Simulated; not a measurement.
The parent structure is TiC in the rock salt structure (space group Fm-3m, No. 225; a = 4.3330 Å; relaxed with 0.1 eV smearing). Axes: x, y, z lie along the cube axes.

The values are results of plane-wave PAW DFT at the PBE level (unnamed code 420 eV), no spin-orbit coupling, not measurements.

Strains are applied to the cell and any free atomic positions relax; under biaxial strain the out-of-plane vector relaxes too; under stress the whole cell relaxes.

One change was made to it. Results:

| quantity | base | after |
|---|---|---|
| shortest interatomic distance | 2.167 Å | 2.159 Å |
| energy relative to the base (free energy F) | 0 meV/atom | +5.0 meV/atom |

**Question.** Which change produced these results?
(A) uniaxial stress, 8 GPa tension along x
(B) biaxial strain +4.44 %, plane normal [111], relaxed out of plane
(C) strain tensor (xx, yy, zz, yz, xz, xy) = (−0.65, −1.70, +1.31, −1.73, +0.68, +0.34) %
(D) strain tensor (xx, yy, zz, yz, xz, xy) = (+0.31, −1.45, −1.51, −1.98, −1.44, +0.38) %

**Answer.** A, uniaxial stress, 8 GPa tension along x. For comparison, the energy relative to the base in the other runs: strain tensor (xx, yy, zz, yz, xz, xy) = (−0.65, −1.70, +1.31, −1.73, +0.68, +0.34) % gives +14 meV/atom; biaxial strain +4.44 %, plane normal [111], relaxed out of plane gives +61 meV/atom; strain tensor (xx, yy, zz, yz, xz, xy) = (+0.31, −1.45, −1.51, −1.98, −1.44, +0.38) % gives +23 meV/atom.

Beyond what the load breaks, stability against distortions was not tested. All final runs are without spin polarisation.
